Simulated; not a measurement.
zinc blende CdSe, (001) cell, strained to CdTe -3.0% (CdSe held in this type, which need not be the stable form; held in plane at the lattice of CdTe strained by -3 %): strain +3.61 and +3.61 % in plane, -5.17 % along the normal after relaxing.

```xyz
4
Lattice="4.5394 0.0000 0.0000 0.0000 4.5394 0.0000 0.0000 0.0000 5.8756" Properties=species:S:1:pos:R:3 pbc="T T T"
Cd     0.0000     0.0000     0.0000
Se     2.2697     0.0000     1.4689
Cd     2.2697     2.2697     2.9378
Se     0.0000     2.2697     4.4067
```

Values marked by level come from PBE (plane waves to 420 eV, PAW); r2SCAN (plane waves to 500 eV, PAW); PBE with spin-orbit coupling (plane waves to 420 eV, PAW); HSE06 (plane waves to 420 eV, PAW); HSE06 with spin-orbit coupling (plane waves to 420 eV, PAW). Geometries and values that name no level are of the first. Values not marked SOC have no spin–orbit coupling; PBE gaps are too small against experiment. Its k-point mesh 7×7×5, Fermi–Dirac width 0.01 eV. HSE06 ran on meshes of its own (5×5×3, 4×4×3); its edges and gaps are taken over the mesh and over extra points off it, mostly where PBE has its edges.

All levels ran on one geometry.

| level | mesh | gap (eV) | valence edge over the mean potential (eV) | conduction edge (eV) |
|---|---|---|---|---|
| PBE | 7×7×5 | 0.29 | 0.36 | 0.65 |
| r2SCAN | 7×7×5 | 0.77 | 0.06 | 0.83 |
| HSE06 | 5×5×3 | (withheld) | (withheld) | (withheld) |
| PBE+SOC | 7×7×5 | 0.23 | 0.42 | 0.65 |
| HSE06+SOC | 4×4×3 | (withheld) | (withheld) | (withheld) |

Question: Some entries are withheld; supply them.

Answer: 
- HSE06, gap (eV): 1.19
- HSE06, valence edge over the mean potential (eV): -0.21
- HSE06, conduction edge (eV): 0.99
- HSE06+SOC, gap (eV): 1.11
- HSE06+SOC, valence edge over the mean potential (eV): -0.12
- HSE06+SOC, conduction edge (eV): 0.99
